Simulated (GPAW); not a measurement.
Input and output of a self-consistent single point for YGe₂ (I4_1/amd, 6 atoms in the cell) (GPAW)

Level of theory: PBEsol, GPAW PAW datasets PBEsol (made by gpaw-setup) (plane waves; GPAW).

Input:

```python
from ase import Atoms
from ase.units import GPa
from gpaw import GPAW

atoms = Atoms(['Y', 'Y', 'Ge', 'Ge', 'Ge', 'Ge'],
              cell=[[-2.021885, 2.021885, 8.427694],
                    [2.021885, -2.021885, 8.427694],
                    [2.021885, 2.021885, -8.427694]],
              positions=[[0.000000, 0.000000, 8.427694],
                         [2.021885, 0.000000, 4.213847],
                         [0.000000, 2.021885, 5.528399],
                         [-0.000000, 0.000000, 1.314552],
                         [0.000000, -0.000000, 15.540836],
                         [0.000000, 2.021885, 2.899295]],
              pbc=True)

calc = GPAW(mode={'name': 'pw', 'ecut': 550},
            xc='PBEsol',
            kpts=(5, 5, 5),
            occupations={'name': 'fermi-dirac', 'width': 0.1},
            nbands=-14,
            convergence={'density': 1e-05, 'energy': 1e-05},
            symmetry={'symmorphic': False, 'tolerance': 0.0005},
            maxiter=120)

atoms.calc = calc

energy = atoms.get_potential_energy()
print('Energy (eV):', round(energy, 6))
forces = atoms.get_forces()
print('Forces (eV/Ang):')
print(forces.round(5))
stress = atoms.get_stress()
print('Stress (GPa, Voigt):', (stress / GPa).round(4))
```

The program printed (abridged):

```
Input parameters:
  convergence: {density: 1e-05,
                energy: 1e-05}
  kpts: [5 5 5]
  maxiter: 120
  mode: {ecut: 550,
         name: pw}
  nbands: -14
  occupations: {name: fermi-dirac,
                width: 0.1}
  symmetry: {symmorphic: False,
             tolerance: 0.0005}
  xc: PBEsol

species:
  Y:
    name: Yttrium
    Z: 39.0
    valence: 11
    core: 28
    charge: 0.0
    file: Y.PBEsol.gz

    # Using partial waves for Y as LCAO basis

  Ge:
    name: Germanium
    Z: 32.0
    valence: 4
    core: 28
    charge: 0.0
    file: Ge.PBEsol.gz

    # Using partial waves for Ge as LCAO basis

Reference energy: -412297.917197  # eV

Spin-paired calculation

site-packages/gpaw/utilities/gpts.py:44: UserWarning: Initial realspace grid (56,56,50) inconsistent with symmetries.
site-packages/gpaw/utilities/gpts.py:71: UserWarning: Using symmetrized grid: (56,56,56).

  warnings.warn('Using symmetrized grid: ({},{},{}).\n'.format(*N_c))
Convergence criteria:
 Maximum [total energy] change in last 3 cyles: 1e-05 eV / valence electron
 Maximum integral of absolute [dens]ity change: 1e-05 electrons / valence electron
 Maximum integral of absolute [eigenst]ate change: 4e-08 eV^2 / valence electron
 Maximum number of scf [iter]ations: 120

Symmetries present (total): 16
Symmetries with fractional translations: 8
125 k-points: 5 x 5 x 5 Monkhorst-Pack grid
18 k-points in the irreducible part of the Brillouin zone
       k-points in crystal coordinates                weights
   0:     0.00000000    0.00000000    0.00000000          1/125
   1:     0.20000000   -0.20000000    0.00000000          4/125
   2:     0.20000000   -0.20000000    0.20000000          4/125
   [... 7 lines left out ...]
          ...
  17:     0.40000000    0.40000000    0.40000000          8/125

Wave functions: Plane wave expansion
  Cutoff energy: 550.000 eV
  Number of coefficients (min, max): 4016, 4058
  Pulay-stress correction: 0.000000 eV/Ang^3 (de/decut=0.000000)

Occupation numbers: Fermi-Dirac:
  width: 0.1000  # eV

Eigensolver

Densities:
  Coarse grid: 56*56*56 grid
  Fine grid: 112*112*112 grid
  Total Charge: 0.000000

Density mixing:
  Method: separate
  Backend: pulay
  Linear mixing parameter: 0.05
  old densities: 5
  Damping of long wavelength oscillations: 50

Hamiltonian:
  XC and Coulomb potentials evaluated on a 112*112*112 grid
  External potential:
    NoExternalPotential

XC parameters: PBEsol with 2 nearest neighbor stencil

Number of atoms: 6
Number of atomic orbitals: 42
Number of bands in calculation: 33
Number of valence electrons: 38
Bands to converge: occupied

Density initialized from atomic densities
  33 bands from LCAO basis set

Atomic positions and initial magnetic moments

Positions:
   0 Y      0.000000    0.000000    8.427694    ( 0.0000,  0.0000,  0.0000)
   1 Y      2.021885    0.000000    4.213847    ( 0.0000,  0.0000,  0.0000)
   2 Ge     0.000000    2.021885    5.528399    ( 0.0000,  0.0000,  0.0000)
   3 Ge    -0.000000    0.000000    1.314552    ( 0.0000,  0.0000,  0.0000)
   4 Ge     0.000000   -0.000000   15.540836    ( 0.0000,  0.0000,  0.0000)
   5 Ge     0.000000    2.021885    2.899295    ( 0.0000,  0.0000,  0.0000)

Unit cell:
           periodic     x           y           z      points  spacing
  1. axis:    yes   -2.021885    2.021885    8.427694    56     0.0702
  2. axis:    yes    2.021885   -2.021885    8.427694    56     0.0702
  3. axis:    yes    2.021885    2.021885   -8.427694    56     0.0511

  Lengths:   8.899554   8.899554   8.899554
  Angles:  153.736679 153.736679  37.482449

Effective grid spacing dv^(1/3) = 0.0922

     iter     time        total  log10-change:
                         energy   eigst   dens
iter:   1 --:--:--   -33.631728
iter:   2 --:--:--   -33.578352   -2.00  -1.21
iter:   3 --:--:--   -33.337526   -1.37  -1.24
iter:   4 --:--:--   -33.337630   -2.55  -1.66
iter:   5 --:--:--   -33.299975   -2.67  -1.76
iter:   6 --:--:--   -33.308899   -2.97  -2.18
iter:   7 --:--:--   -33.296422   -3.57  -2.25
iter:   8 --:--:--   -33.295711   -4.46  -2.77
iter:   9 --:--:--   -33.295113   -4.44  -2.92
iter:  10 --:--:--   -33.295019   -4.35  -3.12
iter:  11 --:--:--   -33.294999c  -5.76  -3.77
iter:  12 --:--:--   -33.294985c  -6.97  -3.81
iter:  13 --:--:--   -33.294975c  -6.76  -3.84
iter:  14 --:--:--   -33.294967c  -6.85  -4.02
iter:  15 --:--:--   -33.294965c  -7.32  -4.07
iter:  16 --:--:--   -33.294965c  -8.26c -4.20
iter:  17 --:--:--   -33.294965c  -7.93c -4.23
iter:  18 --:--:--   -33.294964c  -8.91c -4.43
iter:  19 --:--:--   -33.294962c  -7.50c -4.47
iter:  20 --:--:--   -33.294962c  -8.69c -4.60
iter:  21 --:--:--   -33.294963c  -8.37c -4.63
iter:  22 --:--:--   -33.294963c  -9.94c -5.25c

Converged after 22 iterations.

Dipole moment: (-1.458979, 1.458979, 0.000000) |e|*Ang

Energy contributions relative to reference atoms: (reference = -412297.917197)

Kinetic:        +30.306799
Potential:      -27.284606
External:        +0.000000
XC:             -35.885456
Entropy (-ST):   -0.072304
Local:           -0.395549
SIC:             +0.000000
--------------------------
Free energy:    -33.331115
Extrapolated:   -33.294963

Showing only first 2 kpts
 Kpt  Band  Eigenvalues  Occupancy
  0    17      6.70668    1.99818
  0    18      6.95272    1.97892
  0    19      7.70508    0.09652
  0    20      8.95280    0.00000

  1    17      6.78153    1.99616
  1    18      7.34406    1.30432
  1    19      7.87216    0.01890
  1    20      7.90051    0.01426

Fermi level: 7.40691

No gap
No difference between direct/indirect transitions
Energy (eV): -33.294963

Forces in eV/Ang:
  0 Y     0.00000   -0.00000    0.00000
  1 Y    -0.00000    0.00000    0.00000
  2 Ge    0.00000    0.00000   -0.06934
  3 Ge    0.00000    0.00000   -0.06934
  4 Ge    0.00000    0.00000    0.06934
  5 Ge    0.00000    0.00000    0.06934

Stress tensor:
     0.035962     0.000000    -0.000000
     0.000000     0.035962     0.000000
    -0.000000     0.000000     0.030325
Stress (GPa, Voigt): [ 5.7617  5.7617  4.8586  0.     -0.      0.    ]
```

The run converged in 22 iterations. GPAW prints stress with tension positive.

The starting cell comes from a database of computed structures (which also holds hypothetical and non-ambient phases and stackings), without a prior relaxation at this level. Its lattice was rescaled by a random factor within 2.5 % of one. With a pressure of about -5 GPa the cell is away from its equilibrium volume at this level.

Cost on one core of a shared machine: roughly 7 min.
